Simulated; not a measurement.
Consider AlN in the wurtzite structure (space group P6_3mc, No. 186).

```
AlN
1.0
    3.11361     0.00000     0.00000
   -1.55681     2.69647     0.00000
    0.00000     0.00000     4.98319
Al N
2 2
Direct
  0.33333   0.66667   0.99641
  0.66667   0.33333   0.49641
  0.33333   0.66667   0.37839
  0.66667   0.33333   0.87839
```

Computed with PBEsol (PAW, without spin-orbit coupling), earlier PAW set.

For the base:

```
Property                            Result
-----------------------------  -----------
Gap character                  direct at Γ
Width of the top valence band      2.41 eV
Band gap                           4.10 eV
c/a ratio                            1.600
```

Perturbation: Cl takes the place of N on all its sites; the structure is relaxed again.

Task: Estimate the effect on the gap character, width of the top valence band, band gap and c/a ratio.

Result: The gap character changes from direct at Γ to indirect, H → L–M (17 % along); the width of the top valence band decreases by 0.175 eV, from 2.41 eV to 2.23 eV; the band gap shrinks by 2.433 eV (4.10 eV → 1.66 eV); the c/a ratio shrinks by 0.463 (1.600 → 1.137).

Whether these cells are dynamically stable was not tested. As relaxed here, AlCl is a hypothetical phase, not in the database extracts checked. AlCl changed shape or symmetry markedly on relaxing and may have left the parent's structure type.
